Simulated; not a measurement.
# Convergence study of the k-point mesh for a (001) slab of VN (cut from a parent of space group no. 225; 8 atoms in the cell)

```xyz
8
Lattice="2.9421 0.0000 0.0000 -2.9421 2.9421 0.0000 0.0000 0.0000 20.2410" Properties=species:S:1:pos:R:3 pbc="T T T"
N     -1.4710     1.4710     9.0803
N      0.0000     0.0000     7.0000
N     -1.4710     1.4710    13.2410
N      0.0000     0.0000    11.1607
V      0.0000     0.0000     9.0803
V     -1.4710     1.4710     7.0000
V      0.0000     0.0000    13.2410
V     -1.4710     1.4710    11.1607
```

Method: PBEsol, default PAW files made with PBE (plane waves).

Base settings: basis.ecutwfc = 420 eV; kpoints.mp_grid.grid = 12 12 1; hamiltonian.xc = pbesol; hamiltonian.pseudopotentials = {kind: paw} (the program's default PAW files); scf.occupations.method = gaussian; scf.occupations.width = 0.1 eV.

Only quantities that move along the ladder and can be compared are tabulated.

The count of work is k-points × plane waves × bands × iterations; it is no time. Core times come from one kind of shared machine, to one figure; runs under 30 s give none.

The starting cell has typed, rounded lattice constants, without a prior relaxation at this level. The slab is cut from that crystal, and its faces are unrelaxed. Its lattice was rescaled by up to half a per cent. Spin polarisation is off, so a magnetic state, if there is one, cannot be reached. In the base run, forces exceed 1 eV/Å.

| kpoints.mp_grid.grid | free energy less the last step's (meV/atom) | largest difference of a force vector from the last step's (eV/Å) | count of work / last | core time / last (rough) |
|---|---|---|---|---|
| 3 3 1 | 70.26 | 0.681 | 0.015 | – |
| 4 4 1 | -13.86 | 0.309 | 0.026 | – |
| 5 5 1 | -4.69 | 0.051 | 0.029 | – |
| 6 6 1 | 9.57 | 0.074 | 0.049 | – |
| 7 7 1 | 0.28 | 0.062 | 0.049 | – |
| 8 8 1 | -3.35 | 0.059 | 0.065 | – |
| 10 10 1 | -1.18 | 0.082 | 0.091 | – |
| 11 11 1 | -0.06 | 0.013 | 0.091 | – |
| 12 12 1 | 0.52 | 0.007 | 0.12 | – |
| 13 13 1 | 0.22 | 0.005 | 0.12 | – |
| 16 16 1 | -0.12 | 0.012 | 0.19 | – |
| 18 18 1 | -0.04 | 0.003 | 0.24 | – |
| 21 21 1 | -0.08 | 0.002 | 0.29 | 0.4 |
| 25 25 1 | 0.02 | 0.003 | 0.39 | 0.5 |
| 29 29 1 | 0.00 | 0.001 | 0.52 | 0.7 |
| 34 34 1 | 0.01 | 0.000 | 0.74 | 0.9 |
| 40 40 1 | 0.00 | 0.000 | 1.0 | 1 |

Coarsest kpoints.mp_grid.grid that holds the free energy within 2 meV/atom of the last step, with all finer ones: 10 10 1, at 0.091 of the last step's count of work; the step before is off by 3.3 meV/atom.

Coarsest kpoints.mp_grid.grid that holds the forces within 0.005 eV/Å of the last step, with all finer ones: 18 18 1, at 0.24 of the last step's count of work; the step before is off by 0.012 eV/Å.

Keys are those of the program.
